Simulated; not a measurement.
# Several settings converged on a (001) slab of ZrS (cut from a parent of space group no. 129; 8 atoms in the cell)

```yaml
crystal:
  lattice:
    - [3.59850, 0.00000, 0.00000]
    - [0.00000, 3.59850, 0.00000]
    - [0.00000, 0.00000, 23.17470]
  atoms:
    - { symbol: Zr, position: [0.00000, 0.50000, 0.45562] }
    - { symbol: Zr, position: [0.50000, 0.00000, 0.30205] }
    - { symbol: S, position: [0.00000, 0.50000, 0.33083] }
    - { symbol: S, position: [0.50000, 0.00000, 0.42684] }
    - { symbol: Zr, position: [0.00000, 0.50000, 0.69795] }
    - { symbol: Zr, position: [0.50000, 0.00000, 0.54438] }
    - { symbol: S, position: [0.00000, 0.50000, 0.57316] }
    - { symbol: S, position: [0.50000, 0.00000, 0.66917] }
```

Base method: PBEsol, default PAW files made with PBE (plane waves).

Base settings: basis.ecutwfc = 420 eV; kpoints.mp_grid.grid = 8 8 1; hamiltonian.xc = pbesol; hamiltonian.pseudopotentials = {kind: paw} (the program's default PAW files); scf.occupations.method = fermi_dirac; scf.occupations.width = 0.1 eV.

The count of work is k-points × plane waves × bands × iterations; it is no time. Core times come from one kind of shared machine, to one figure; runs under 30 s give none.

**The k-point mesh**

Only quantities that move along the ladder and can be compared are tabulated.

```tsv
kpoints.mp_grid.grid	free energy less the last step's (meV/atom)	largest difference of a force vector from the last step's (eV/Å)	count of work / last	core time / last (rough)
2 2 1	48.94	0.791	0.041	–
3 3 1	42.90	0.244	0.037	–
4 4 1	5.08	0.214	0.066	–
5 5 1	-8.37	0.078	0.066	–
6 6 1	-0.37	0.112	0.11	–
7 7 1	2.70	0.025	0.11	–
8 8 1	-0.19	0.022	0.16	–
9 9 1	-0.93	0.011	0.16	–
11 11 1	0.39	0.014	0.23	–
13 13 1	-0.18	0.002	0.31	–
15 15 1	0.02	0.001	0.40	0.4
17 17 1	0.01	0.002	0.49	0.5
20 20 1	0.00	0.000	0.73	0.7
24 24 1	0.00	0.000	1.0	1
```

Coarsest kpoints.mp_grid.grid that holds the forces within 0.02 eV/Å of the last step, with all finer ones: 9 9 1, at 0.16 of the last step's count of work; the step before is off by 0.022 eV/Å.

Coarsest kpoints.mp_grid.grid that holds the free energy within 2 meV/atom of the last step, with all finer ones: 8 8 1, at 0.16 of the last step's count of work; the step before is off by 2.7 meV/atom.

**The depth of the slab**

On a (001) slab of ZrS (cut from a parent of space group no. 129; 4 atoms in the cell), and deeper slabs.

Surface energy = (E_slab − N e_bulk)/2A, with e_bulk from the bulk crystal on its finest mesh (385 k-points); errors per atom of slab and bulk, whose meshes differ, grow with N. The bulk cell stands at -5.9 GPa at this level, so the slab is strained in the plane.

The mesh stays at the base's, so the ladder's end is converged at best in this setting alone.

Only quantities that move along the ladder and can be compared are tabulated.

```csv
atoms,unrelaxed surface energy (J/m²),count of work / last
4,2.259,0.068
8,2.405,0.21
12,2.414,0.43
16,2.415,0.69
20,2.416,1.0
```

Smallest size that holds the unrelaxed surface energy within 0.1 J/m² of the last step, with all finer ones: 8, at 0.21 of the last step's count of work; the step before is off by 0.16 J/m².

On the base run: the starting cell comes from a database of computed structures (which also holds hypothetical and non-ambient phases and stackings), without a prior relaxation at this level. The slab is cut from that crystal, and its faces are unrelaxed. Its lattice was rescaled by up to half a per cent. Spin polarisation is off, though cut faces can carry moments; the slab shows no gap. In the base run, forces exceed 1 eV/Å.

Keys are those of the program.
